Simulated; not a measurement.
Cost and result by functional for the surface energy of the (11-22) surface of hexagonal (lonsdaleite) Si in its 1x1 cell, outermost plane spacing 0.41 Å in the ideal cut (one of several cuts of this face), in the program (plane waves, PAW). Single points on the PBE structure, on one kind of machine; costs are rough ratios of the slab run's core time (references not counted) to the cheapest single point. r2SCAN's cost holds its higher cutoff (500 against 420 eV). Differences are taken against r2SCAN for comparison alone: no measured value is at hand, so the table doesn't rank accuracy.

Slab: 32 atoms, 11.9 Å thick at the start; k 4x4x1, smearing 0.025 eV, dipole-corrected; all atoms relaxed; held to the start's symmetry, so lower structures may exist; no spin (no spin-polarised run to compare, though such a face may carry moments), no spin-orbit, no U. The slab shows no gap over 0.04 eV on its mesh. These notes are the PBE run's.

| functional | relative cost | surface energy (J/m²) | less r2SCAN (J/m²) |
|---|---|---|---|
| LDA | 1 | 1.88 | -0.05 |
| RPBE | 1 | 1.59 | -0.35 |
| PBEsol | 1 | 1.80 | -0.13 |
| r2SCAN | 2 | 1.94 | 0.00 |
| PBE (the relaxed run's value) | – | 1.69 | -0.24 |

The values span 0.35 J/m², while the single points' costs differ by a factor of roughly 2. Differences are of unrounded values.

The program is a quantum-chemistry and plane-wave code.
